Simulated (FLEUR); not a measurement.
FLEUR run on NbRu3 (P6_3/mmc, 8 atoms in the cell): self-consistent single point.

Level of theory: PBEsol, all-electron FLAPW (FLEUR), scalar-relativistic valence with spin-orbit coupling in second variation in FLEUR.

```
CELL_PARAMETERS angstrom
      5.56044     0.00000     0.00000
     -2.78022     4.81548     0.00000
      0.00000     0.00000     4.38106
ATOMIC_POSITIONS crystal
  Nb 0.33333 0.66667 0.75000
  Nb 0.66667 0.33333 0.25000
  Ru 0.16473 0.32945 0.25000
  Ru 0.83527 0.67055 0.75000
  Ru 0.83527 0.16473 0.75000
  Ru 0.16473 0.83527 0.25000
  Ru 0.67055 0.83527 0.25000
  Ru 0.32945 0.16473 0.75000
```

Reference input (self-consistent single point, DFT, PBEsol, all-electron FLAPW (FLEUR), scalar-relativistic valence): Kmax = 4.2 1/bohr; GmaxXC = 14.7 1/bohr; xcFunctional = PBEs; jspins = 1; l_soc = F; mode = hist; fermiSmearingEnergy = 0.00367493 Htr; mesh (inpgen div1-3) = 4 4 5; inpgen gamma flag = true; Gmax = 14.7 1/bohr; numbands = 0; maxIterBroyd = 99. This run's input differs from it in these lines:

```diff
@@ -22,2 +22,3 @@
 &kpt div1=4 div2=4 div3=5 gamma=t /
+&soc 0.0 0.0 /
 &end /
@@ -35,5 +36,5 @@
       <magnetism jspins="1"/>
-      <soc l_soc="F" theta="0.0" phi="0.0" spav="F"/>
+      <soc l_soc="T" theta="0.0" phi="0.0" spav="F"/>
       <expertModes spex="0" secvar="F"/>
-      <geometryOptimization l_f="T" forcealpha="1.0" forcemix="BFGS" epsdisp="0.00001" epsforce="0.00001"/>
+      <geometryOptimization l_f="F" forcealpha="1.0" forcemix="BFGS" epsdisp="0.00001" epsforce="0.00001"/>
       <ldaU l_linMix="F" mixParam="0.05" spinf="1.0"/>
```

Output, abridged:

```
 Iteration:     1   Distance:      18.16399366 me/bohr^3
 Iteration:     2   Distance:      16.11193475 me/bohr^3
 Iteration:     3   Distance:       6.50771640 me/bohr^3
 Iteration:     4   Distance:       4.54741746 me/bohr^3
 Iteration:     5   Distance:       6.14804644 me/bohr^3
   [... 9 lines left out ...]
 Iteration:    15   Distance:       0.00053339 me/bohr^3
 Iteration:    16   Distance:       0.00006497 me/bohr^3
 Iteration:    17   Distance:       0.00005289 me/bohr^3
 Iteration:    18   Distance:       0.00000414 me/bohr^3
 Run finished successfully
 Stop message:
   all done

[file out, last iteration]
             iter=     18
[...]
          total density-effective poten   -5.6842192291E+04
          total charge density-energy d   -1.0231139095E+03
 Updated energy parameters for spin:           1
[...]
 fermi energy and band-weighting factors:
   [... 39 lines left out ...]

[...]
FERMIE:
          first approx. to ef    (T=0)  :   0.556851 htr   (energy of the highest occ. eigenvalue)
          number of occ. states  (T=0)  :       1317
          first approx. to seigv (T=0)  : -44.364727 htr
          sum of weights of occ. states : 110.000000
          sum of semicore charge        :   0.000000 e
FERHIS:  Fermi-Energy by histogram:
          bandgap                     :   0.000000 htr
   [... lines left out ...]
          charge neutrality (T=0)     :   0.000000    (zero if the highest occ. eigenvalue is "entirely" occupied)
     EF_NEWTON:  Adjust Fermi-Energy by Newton-Method.
 Direct bandgap for spin            1 :    3.1374203257864552E-003  Htr
 ---->    free energy=                    -34814.2786621056 htr
   [... lines left out ...]
[...]
---->    distance of charge densities for spin  1                 it=   18:     0.000004 me/bohr**3
GENERALIZED ANDERSON MIXING: alpha=   0.05000 History-length=17
     ******* it= 18  is completed********
```

The run converged in 18 iterations. 

The starting cell comes from a database of computed structures (which also holds hypothetical and non-ambient phases and stackings), without a prior relaxation at this level. Values depend on the basis (sphere radii, cutoffs, local orbitals), which need not be converged. The log's line on a gap gives a spacing of levels on this mesh, which the program prints for metals too.

Cost on one core of a shared machine: roughly 5 min.
